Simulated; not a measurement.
Here is the system:

```
CELL_PARAMETERS angstrom
     -0.11503     3.22549     3.22549
      3.22549    -0.11503     3.22549
      3.22549     3.22549    -0.11503
ATOMIC_POSITIONS crystal
  Cd 0.99658 0.99658 0.99658
  Te 0.25342 0.25342 0.25342
```

Method: r2SCAN with spin-orbit coupling, rigid bands (plane waves, PAW). Condition of this run: biaxial stress in (111) of -2 GPa (compression positive) (the target of the relaxation). Cell: cell and atoms relaxed with PBEsol, then loaded as said.

Q: Predict the electron conductivity mass (n e² τ/σ) at 300 K, by direction if it differs.

A: 0.097 mₑ along x, y and z (the cubic axes, from the diagonal of σ). The strain makes it slightly heavier along [111] than across it.

Q: What conductivity effective mass do dilute holes have at 300 K along x, y or z, and is it the same in all directions?

A: 0.35 mₑ along x, y and z, from the diagonal of σ. It is not the same in all directions: σ has large positive off-diagonal terms, so holes are much lighter along [111] than across it.

Q: And the band gap?

A: 0.79 eV at this level; semilocal functionals usually fall short of the measured gap.

Rigid bands, one relaxation time for all states, no polarons. Geometry: cell and atoms relaxed with PBEsol.
